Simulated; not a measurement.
H on the 1x1 (111) surface of fcc Au (the real clean face reconstructs), one in a 2x2 cell, energies for each (29.9 Å²). Energies are against ½ H2(g), without zero-point or thermal terms; each row is named by its start.

Level of theory: PBE (plane waves to 420 eV, PAW).

Which site binds most strongly?
A) hollow Au-Au-Au over Au at depth 2.4 Å
B) hollow Au-Au-Au over Au at depth 4.8 Å
C) top Au

B, hollow Au-Au-Au over Au at depth 4.8 Å. Adsorption energies: hollow Au-Au-Au over Au at depth 4.8 Å 0.17 eV; hollow Au-Au-Au over Au at depth 2.4 Å 0.21 eV; top Au 0.37 eV.
